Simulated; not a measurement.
# Al2Cu: x(Pt) = 0.5, 12 atoms, P4/mcc

Take Al2Cu (space group I4/mcm, No. 140; a = 6.006 Å, c = 4.790 Å) as the base.

The other end (x = 1) is Al2Pt (space group I4/mcm, No. 140; a hypothetical phase, not in the database extracts checked): 16.05 Å³/atom, gap zero; this end may not be an ambient phase.

The change: a fraction x = 0.5 of the Cu sites is given to Pt, ordered in a cell of 12 atoms (starting symmetry P4/mcc) and fully relaxed.

Computed with r2SCAN (plane waves to 500 eV, PAW, scalar-relativistic without spin-orbit coupling). Settings: 8×8×9 k-points, 0.05 eV Fermi–Dirac smearing, for the changed cell.

| quantity | base | changed | shift |
|---|---|---|---|
| volume per atom | 14.40 Å³ | 15.38 Å³ | +0.987 Å³ |
| density | 4.52 g/cm³ | 6.59 g/cm³ | +2.077 g/cm³ |
| shortest interatomic distance | 2.395 Å | 2.554 Å | +0.159 Å |
| band gap | zero | zero | – |
| mixing energy (to 0.01 eV only: unlike meshes or grids) (against an end that may be hypothetical) | – | +0.03 eV/atom | – |
| deviation of the volume from the linear (Vegard-type) interpolation | – | +1.1 % | – |

These are small ordered cells, not random alloys; other orderings at the same x differ. No phonon test of stability was made. The final runs are not spin-polarised.

The program is a quantum-chemistry and plane-wave code.
